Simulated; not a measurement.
Start of a relaxation of a bare Na wire along [110], 15 atoms a period:

```
CELL_PARAMETERS angstrom
     17.00000     0.00000     0.00000
      0.00000    19.50000     0.00000
      0.00000     0.00000     5.93970
ATOMIC_POSITIONS crystal
  Na 0.32530 0.28462 0.50000
  Na 0.32530 0.39231 0.00000
  Na 0.32530 0.50000 0.50000
  Na 0.32530 0.60769 0.00000
  Na 0.32530 0.71538 0.50000
  Na 0.50000 0.28462 0.00000
  Na 0.50000 0.39231 0.50000
  Na 0.50000 0.50000 0.00000
  Na 0.50000 0.60769 0.50000
  Na 0.50000 0.71538 0.00000
  Na 0.67470 0.28462 0.50000
  Na 0.67470 0.39231 0.00000
  Na 0.67470 0.50000 0.50000
  Na 0.67470 0.60769 0.00000
  Na 0.67470 0.71538 0.50000
```

Level of theory: PBE (plane waves to 420 eV, PAW). Mesh 1×1×12. No spin polarisation. It repeats along c; a and b span vacuum. An idealised model, cut from the bulk lattice. Fermi–Dirac width 0.05 eV. Atoms and the period are free.

**Question.** What does it relax into, and how much energy is released?

**Answer.** The free energy falls by 0.158 eV a period.

```
CELL_PARAMETERS angstrom
     17.00000     0.00000     0.00000
      0.00000    19.50000     0.00000
      0.00000     0.00000     5.80394
ATOMIC_POSITIONS crystal
  Na 0.35273 0.28790 0.50000
  Na 0.32457 0.39796 0.00000
  Na 0.31541 0.50000 0.50000
  Na 0.32457 0.60204 0.00000
  Na 0.35273 0.71210 0.50000
  Na 0.50000 0.29162 0.00000
  Na 0.50000 0.40573 0.50000
  Na 0.50000 0.50000 0.00000
  Na 0.50000 0.59427 0.50000
  Na 0.50000 0.70838 0.00000
  Na 0.64727 0.28790 0.50000
  Na 0.67543 0.39796 0.00000
  Na 0.68459 0.50000 0.50000
  Na 0.67543 0.60204 0.00000
  Na 0.64727 0.71210 0.50000
```
